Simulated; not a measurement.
Start of a relaxation of zinc blende BeTe, (111) cell, strained to Ge (held in plane at the lattice of Ge):

```
CELL_PARAMETERS angstrom
      4.07496     0.00000     0.00000
     -2.03748     3.52902     0.00000
      0.00000     0.00000     9.67790
ATOMIC_POSITIONS crystal
  Be 0.00000 0.00000 0.00000
  Te 0.00000 0.00000 0.25000
  Be 0.33333 0.66667 0.33333
  Te 0.33333 0.66667 0.58333
  Be 0.66667 0.33333 0.66667
  Te 0.66667 0.33333 0.91667
```

The numbers are results of PBE (plane waves to 420 eV, PAW), not measurements. Spin–orbit coupling is left out. Its k-point mesh 9×9×3, Fermi–Dirac width 0.01 eV.

Held fixed: cell quantities a, b, angles; free forces relaxed under 0.01 eV/Å.

Problem. What does it relax into, and how much energy is released?

Solution. The energy falls by 0.008 eV, and the end has space group R3m, which the start had and the run cannot lower.

```
CELL_PARAMETERS angstrom
      4.07496     0.00000     0.00000
     -2.03748     3.52902     0.00000
      0.00000     0.00000     9.74538
ATOMIC_POSITIONS crystal
  Be 0.00000 0.00000 0.99914
  Te 0.00000 0.00000 0.25086
  Be 0.33333 0.66667 0.33247
  Te 0.33333 0.66667 0.58420
  Be 0.66667 0.33333 0.66580
  Te 0.66667 0.33333 0.91753
```
